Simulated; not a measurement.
# Alloy series in Rb

The parent structure is Rb in the bcc (W type) structure (space group Im-3m, No. 229).

Rb has the cubic space group Im-3m (No. 229), the bcc (W type) structure, Pearson symbol cI2. Conventional cell: a = b = c = 5.575 Å, α = β = γ = 90.00°. Rb on 2a sees 8 Rb at 4.828 Å and 6 Rb at 5.575 Å. (Neighbours: up to the widest gap in distance over summed covalent radii, below 1.35, at either atom.)
(The calculation used a cell of 1 atom; values per cell refer to that cell.)

The other end (x = 1) is Sr in the bcc (W type) structure (space group Im-3m, No. 229; a model cell): 51.05 Å³/atom, gap zero; this end may not be an ambient phase.

Sr replaces a fraction x of Rb; each row is one arrangement (x, atoms in the cell, starting space group or random), fully relaxed.

Levels (PAW): PBEsol (420 eV, no spin-orbit coupling); r2SCAN (500 eV, without spin-orbit coupling).

Pressures by level, all at the geometries relaxed with PBEsol:

```csv
case,PBEsol,r2SCAN
base,0.0 GPa,0.3 GPa
"x(Sr) = 0.333, 3 atoms, I4/mmm",0.0 GPa,0.5 GPa
"x(Sr) = 0.5, 4 atoms, Cmme",0.0 GPa,0.6 GPa
"x(Sr) = 0.75, 4 atoms, P4/mmm (arrangement B)",0.0 GPa,0.8 GPa
"x(Sr) = 0.75, 4 atoms, P4/mmm (arrangement A)",0.0 GPa,0.9 GPa
```

Single points use the geometry relaxed with PBEsol. Their cutoffs differ, which shifts pressures a little. Each cell is one ordered arrangement of few atoms, which overstates ordering effects compared with a random alloy. Whether these cells are dynamically stable was not tested. The final runs are not spin-polarised. Odd electron counts without spin: Rb and RbSr3. Under x(Sr) = 0.333, 3 atoms, I4/mmm and in one of the two arrangements at x(Sr) = 0.75 (the one with a = 4.23 Å and c = 12.99 Å) the cell changed shape so far that it is another structure. Bcc is not the structure that Sr has at room temperature and ambient pressure.
